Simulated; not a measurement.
We consider MgSe (P6₃mc, No. 186, 4 atoms in the cell; start mp-1018040; a measured phase of this formula has another space group), described by HSE06+SOC (PAW).

Settings: plane-wave cutoff 460 eV, 9×9×4 k mesh (along the axes of the cell as run), Fermi–Dirac smearing 0.01 eV, PAW data made under PBE.

Cell (relaxed with PBEsol):

Space group P6₃mc (No. 186); a = b = 4.2194 Å, c = 6.7849 Å, α = β = 90.00°, γ = 120.00°

```tsv
atom	site	symmetry	x	y	z
Mg	2b	3m.	0.6667	0.3333	0.4977
Se	2b	3m.	0.3333	0.6667	0.3773
```

**Question.** What does this level give for the band gap?

**Answer.** 
band gap: 3.54 eV (direct)

Note: cell and atoms aren't relaxed at this level (pressure 0.4 GPa).

Computed values are for the static lattice.

It cost around 70 core-minutes (rough) of CPU time.

A start named mp-… is a Materials Project structure, which need not be a measured phase.
